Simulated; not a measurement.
Input for (SrZrO3)3/(BaZrO3)2 cubic perovskite (001) superlattice on SrZrO3 (SrZrO3 held in this type, which need not be the stable form; untilted and non-polar, as the cell's symmetry holds it, where a distortion can lie lower):

Input:
```yaml
crystal:
  lattice:
    - [4.172071239, 0.0, 0.0]
    - [0.0, 4.172071239, 0.0]
    - [0.0, 0.0, 21.132491297]
  atoms:
    - { symbol: Sr, position: [0.0, 0.0, 0.0] }
    - { symbol: O, position: [0.5, 0.5, 0.0] }
    - { symbol: Zr, position: [0.5, 0.5, 0.0987122] }
    - { symbol: O, position: [0.5, 0.0, 0.0987122] }
    - { symbol: O, position: [0.0, 0.5, 0.0987122] }
    - { symbol: Sr, position: [0.0, 0.0, 0.1974245] }
    - { symbol: O, position: [0.5, 0.5, 0.1974245] }
    - { symbol: Zr, position: [0.5, 0.5, 0.2961367] }
    - { symbol: O, position: [0.5, 0.0, 0.2961367] }
    - { symbol: O, position: [0.0, 0.5, 0.2961367] }
    - { symbol: Sr, position: [0.0, 0.0, 0.394849] }
    - { symbol: O, position: [0.5, 0.5, 0.394849] }
    - { symbol: Zr, position: [0.5, 0.5, 0.4935612] }
    - { symbol: O, position: [0.5, 0.0, 0.4935612] }
    - { symbol: O, position: [0.0, 0.5, 0.4935612] }
    - { symbol: Ba, position: [0.0, 0.0, 0.5954929] }
    - { symbol: O, position: [0.5, 0.5, 0.5954929] }
    - { symbol: Zr, position: [0.5, 0.5, 0.6974245] }
    - { symbol: O, position: [0.5, 0.0, 0.6974245] }
    - { symbol: O, position: [0.0, 0.5, 0.6974245] }
    - { symbol: Ba, position: [0.0, 0.0, 0.7993561] }
    - { symbol: O, position: [0.5, 0.5, 0.7993561] }
    - { symbol: Zr, position: [0.5, 0.5, 0.9012878] }
    - { symbol: O, position: [0.5, 0.0, 0.9012878] }
    - { symbol: O, position: [0.0, 0.5, 0.9012878] }
basis:
  ecutwfc: 420
  ecutrho_ratio: 4
  xc_grid: 2
kpoints:
  mp_grid: { grid: [6, 6, 1] }
hamiltonian:
  xc: pbe
  dispersion: none
  pseudopotentials: { kind: paw }
scf:
  n_extra_bands: 16
  occupations: { method: fermi_dirac, width: 0.01 }
output:
  forces: true
  stress: true
  eigenstates:
    kpoints:
      - [0, 0, 0]
      - [0, 0, 0.5]
      - [0.5, 0.5, 0]
      - [0.5, 0, 0]
      - [0, 0.5, 0]
    e_range: [-4.0, 6.0]
    localisation: true
relax:
  f_tol: 0.02
  max_steps: 60
  cell: { fix: [a, b, angles], stress_tol: 0.08 }
```

All values below come from PBE (plane waves to 420 eV, PAW). No spin–orbit coupling. Its k-point mesh 6×6×1, Fermi–Dirac width 0.01 eV.

Problem. What does the end of the output print (band table and long remarks left out, numbers rounded to eight decimals)?

Solution. 
```
SCF converged after 7 iterations
Free energy (F): -52006.832450 eV
Harris-Foulkes:  -52006.832450 eV  (|F-HF|=2.18e-11)
Internal energy: -52006.832450 eV  (E = F + TS)
E sigma→0 (E₀):  -52006.832450 eV
Fermi energy:    10.848628 eV
--- Per-component energies (eV) ---
  E_band       = -732.849093
  E_kinetic    = 5388.227861
  E_local      = -10874.399311  (includes V_loc(G=0)·N_el)
  E_nonlocal   = 1813.222519
  E_hartree    = 3605.429735
  E_xc         = -2792.289993
  E_vxc        = -3151.431730  (∫ρ·V_xc dr)
  E_paw        = -35668.042981  (= ΣΔE_a)
  E_vpaw       = -1119.365259  (= ΣTr[D̂ρ^β])
  E_aug_tail   = 0.037151  (compensation charges beyond the density's cutoff)
  E_ewald      = -13479.017431
  E_smearing   = 0.000000  (= −TS)
  E_closure    = 0.000000  (closes the sum)
  Σ components = -52006.832450   (vs F -52006.832450, Δ=0.00e0)
--- Forces (eV/Å), atoms counted from 1 ---
  atom   1  Sr     0.00000000     0.00000000     0.00171043
  atom   2  O      0.00000000     0.00000000     0.00109141
  atom   3  Zr     0.00000000     0.00000000     0.00381428
  atom   4  O     0.00000000     0.00000000    -0.00078366
  atom   5  O      0.00000000     0.00000000    -0.00078366
  atom   6  Sr    0.00000000    0.00000000     0.00000000
  atom   7  O      0.00000000     0.00000000     0.00000000
  atom   8  Zr     0.00000000     0.00000000    -0.00381428
  atom   9  O     0.00000000     0.00000000     0.00078366
  atom  10  O      0.00000000     0.00000000     0.00078366
  atom  11  Sr     0.00000000     0.00000000    -0.00171043
  atom  12  O      0.00000000     0.00000000    -0.00109141
  atom  13  Zr     0.00000000     0.00000000     0.00694001
  atom  14  O      0.00000000     0.00000000    -0.00582791
  atom  15  O      0.00000000     0.00000000    -0.00582791
  atom  16  Ba     0.00000000     0.00000000     0.00038833
  atom  17  O      0.00000000     0.00000000     0.00545920
  atom  18  Zr     0.00000000     0.00000000     0.00000000
  atom  19  O      0.00000000     0.00000000     0.00000000
  atom  20  O      0.00000000     0.00000000     0.00000000
  atom  21  Ba     0.00000000     0.00000000    -0.00038833
  atom  22  O      0.00000000     0.00000000    -0.00545920
  atom  23  Zr     0.00000000     0.00000000    -0.00694001
  atom  24  O      0.00000000     0.00000000     0.00582791
  atom  25  O      0.00000000     0.00000000     0.00582791
  max |Σ_I F_I| component: 1.73e-18 eV/Å
--- Stress (GPa, compression-positive) ---
        1.855204       0.000000       0.000000
        0.000000       1.855204       0.000000
        0.000000       0.000000       0.024412
  P = ⅓ Tr σ = 1.2449 GPa (12.449 kbar)
--- Relaxed structure (4 steps of the walk, 4 accepted, 1 SCFs on fresh bases) ---
  F+E_penalty+E_count = -52006.83245034 eV   max|allowed force component| = 6.940e-3 eV/Å   (the final SCF, on the basis selected at the relaxed cell)
  cell:  # Å, volume = 366.0182 Å³
    - [4.17207124, 0.0, 0.0]
    - [0.0, 4.17207124, 0.0]
    - [0.0, 0.0, 21.02805995]
  atoms:
    - { symbol: Sr, position: [0.0, 0.0, -0.00096127] }
    - { symbol: O, position: [0.50000000, 0.50000000, -0.00100488] }
    - { symbol: Zr, position: [0.50000000, 0.50000000, 0.09825049] }
    - { symbol: O, position: [0.50000000, 0.0, 0.09828028] }
    - { symbol: O, position: [0.0, 0.50000000, 0.09828028] }
    - { symbol: Sr, position: [0.0, 0.0, 0.19742449] }
    - { symbol: O, position: [0.50000000, 0.50000000, 0.19742449] }
    - { symbol: Zr, position: [0.50000000, 0.50000000, 0.29659849] }
    - { symbol: O, position: [0.50000000, 0.0, 0.29656869] }
    - { symbol: O, position: [0.0, 0.50000000, 0.29656869] }
    - { symbol: Sr, position: [0.0, 0.0, 0.39581025] }
    - { symbol: O, position: [0.50000000, 0.50000000, 0.39585386] }
    - { symbol: Zr, position: [0.50000000, 0.50000000, 0.49462417] }
    - { symbol: O, position: [0.50000000, 0.0, 0.49334247] }
    - { symbol: O, position: [0.0, 0.50000000, 0.49334247] }
    - { symbol: Ba, position: [0.0, 0.0, 0.59599815] }
    - { symbol: O, position: [0.50000000, 0.50000000, 0.59623949] }
    - { symbol: Zr, position: [0.50000000, 0.50000000, 0.69742449] }
    - { symbol: O, position: [0.50000000, 0.0, 0.69742449] }
    - { symbol: O, position: [0.0, 0.50000000, 0.69742449] }
    - { symbol: Ba, position: [0.0, 0.0, 0.79885082] }
    - { symbol: O, position: [0.50000000, 0.50000000, 0.79860948] }
    - { symbol: Zr, position: [0.50000000, 0.50000000, 0.90022481] }
    - { symbol: O, position: [0.50000000, 0.0, 0.90150650] }
    - { symbol: O, position: [0.0, 0.50000000, 0.90150650] }
```

Cost: about 2.8 core-minutes (a rough figure).
